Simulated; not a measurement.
A structure of (AlN)3/(GaN)1 wurtzite (0001) superlattice on GaN off equilibrium:

```xyz
8
Lattice="3.2181 0.0000 0.0000 -1.6091 2.7870 0.0000 0.0000 0.0000 10.0055" Properties=species:S:1:pos:R:3 pbc="T T T"
Al     0.0000     1.8580     0.0000
N      0.0000     1.8580     1.8508
Al     1.6091     0.9290     2.4612
N      1.6091     0.9290     4.3121
Al     0.0000     1.8580     4.9224
N      0.0000     1.8580     6.7733
Ga     1.6091     0.9290     7.4235
N      1.6091     0.9290     9.3951
```

These are PBE (plane waves to 420 eV, PAW) values and carry that method's errors. No spin–orbit coupling. Its k-point mesh 9×9×3, Fermi–Dirac width 0.01 eV.

Task: What forces act on the atoms (eV/Å, in the order given), and what is the pressure?

Result: 
```csv
atom,Fx,Fy,Fz
Al1,0.000,0.000,-1.098
N2,0.000,0.000,0.917
Al3,0.000,0.000,-0.901
N4,0.000,0.000,0.906
Al5,0.000,0.000,-1.004
N6,0.000,0.000,0.525
Ga7,0.000,0.000,0.289
N8,0.000,0.000,0.365
```

Pressure: -4.11 GPa.
